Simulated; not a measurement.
Step by step: formation energy of ZnSe (Imm2) from the elements

Subject: the formation energy of ZnSe (Imm2) from the elements. Reaction: Se (P3₁21) + Zn (hcp) → ZnSe (Imm2). A negative value means that the right-hand side lies lower. The value is per atom of the solid.

ZnSe (Imm2), 4 atoms in the cell: zinc blende under an orthorhombic strain, not a phase of its own, with the lattice held at the given values. Conventional cell: a = 3.924 Å, b = 4.093 Å, c = 5.550 Å, α = 90.00°, β = 90.00°, γ = 90.00°.

Setting: static, neutral cells (PAW) whose structures rest at the PBE+D3(BJ) level. The program runs with its PAW set soft_1. Other levels take these structures. The lattices are those relaxed with PBE+D3(BJ) or held as stated, so at other levels the solids can be strained, which adds to the spread.

Total energies of the cells in eV, at zero smearing width. They compare only within one column; the weights balance every element.

```csv
cell,atoms,weight,r2SCAN+D4,LDA
ZnSe (Imm2),4,+3/2,-17611.46843,-17261.67779
Se (P3₁21),3,−1,-16434.71646,-16149.77088
Zn (hcp),2,−3/2,-6651.59880,-6492.50329
```

r2SCAN+D4: 3/2 × (-17611.46843) − (-16434.71646) − 3/2 × (-6651.59880) = -5.088 eV; dividing by 6 atoms gives -0.85 eV/atom.

LDA: 3/2 × (-17261.67779) − (-16149.77088) − 3/2 × (-6492.50329) = -3.991 eV; dividing by 6 atoms gives -0.67 eV/atom.

What follows from the r2SCAN+D4 value: A formula unit of ZnSe has 2 atoms, so in this strained cell it forms with -0.8480 × 2 = -1.696 eV, or -163.6 kJ/mol at 96.485 kJ/mol per eV.
